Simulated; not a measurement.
**How far PBE and r2SCAN part for SrTiO3, uniaxial stress, 8 GPa compression along x**

Start from SrTiO3 in the cubic perovskite structure (space group Pm-3m, No. 221; a = 3.936 Å). Axes: x, y, z lie along the cube axes.

(Cell as relaxed with PBE.)

Levels (PAW): PBE (420 eV, without spin-orbit coupling); r2SCAN (500 eV, scalar-relativistic without spin-orbit coupling).

Each level relaxes its own structure.

```json
[
 {"base": "volume per atom", "PBE": "12.20 Å³", "r2SCAN": "11.93 Å³"},
 {"base": "lattice parameter a", "PBE": "3.936 Å", "r2SCAN": "3.907 Å"},
 {"base": "band gap", "PBE": "1.84 eV", "r2SCAN": "2.26 eV"}
]
```

Modification: uniaxial stress, 8 GPa compression along x, with the cell and atoms free to relax against it.

```tsv
quantity	PBE	r2SCAN
smallest direct gap	2.16 eV	2.60 eV
volume per atom	12.04 Å³	11.78 Å³
shift of the gap caused by the change	-0.03 eV	-0.02 eV
```

PBE's smallest direct gap lies 0.44 eV below r2SCAN's; PBE's volume per atom lies 0.26 Å³ above r2SCAN's (2.2 %). Neither level is exact; r2SCAN is the comparison here, not a measurement.

Load acts through the strain it causes; cell and atoms are relaxed under it. Beyond what the load breaks, stability against distortions was not tested. The final runs are not spin-polarised. Many cubic perovskites are stable only at high temperature; tilts and polar distortions were not tested.
